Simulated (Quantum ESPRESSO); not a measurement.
Sensitivity of a calculation on Ce2Ga5Au3 (P-4m2, 10 atoms in the cell) to its settings

```
CELL_PARAMETERS angstrom
      4.35075     0.00000     0.00000
      0.00000     4.35075     0.00000
      0.00000     0.00000    10.99173
ATOMIC_POSITIONS crystal
  Ce 0.50000 0.00000 0.25177
  Ce 0.00000 0.50000 0.74823
  Ga 0.50000 0.50000 0.00000
  Ga 0.00000 0.00000 0.00000
  Ga 0.50000 0.00000 0.87084
  Ga 0.00000 0.50000 0.12916
  Ga 0.50000 0.50000 0.50000
  Au 0.50000 0.00000 0.64731
  Au 0.00000 0.50000 0.35269
  Au 0.00000 0.00000 0.50000
```

Base run A: PBEsol, SSSP 1.1.2 efficiency (PBE) pseudopotentials (Quantum ESPRESSO), self-consistent single point.

Its settings: ecutwfc = 70 Ry; ecutrho = 560 Ry; occupations = smearing; smearing = fermi-dirac; degauss = 0.0073499 Ry; input_dft = pbesol; K_POINTS = automatic 6 6 2 1 1 1; conv_thr = 1e-10 Ry.

The starting cell comes from a database of computed structures (which also holds hypothetical and non-ambient phases and stackings), without a prior relaxation at this level. Spin polarisation is off. The f electrons are in the valence without U or exact exchange, which can misplace them near the Fermi level. Spin-orbit terms, which matter for f shells, are left out. In the base run, with a pressure of about -4 GPa the cell is away from its equilibrium volume at this level.

ΔF is the free energy per atom less that of run A. 

| run | nbnd | ΔF (meV/atom) | pressure (GPa) | largest force (eV/Å) |
|---|---|---|---|---|
| A | default | 0.00 | -3.88 | 0.057 |
| B | 74 | 13.1 | -4.21 | 0.057 |
| C | 75 | 9.2 | -4.13 | 0.056 |

Run C against A: The free energy rises by 9.2 meV/atom, the pressure goes from -3.88 to -4.13 GPa and the largest force moves little (0.057 to 0.056 eV/Å).

Run B against A: The free energy goes up by 13.1 meV/atom, the pressure goes from -3.88 to -4.21 GPa and the largest force stays at 0.057 eV/Å.

Left out of this page: 1 run of the series failed or unconverged.
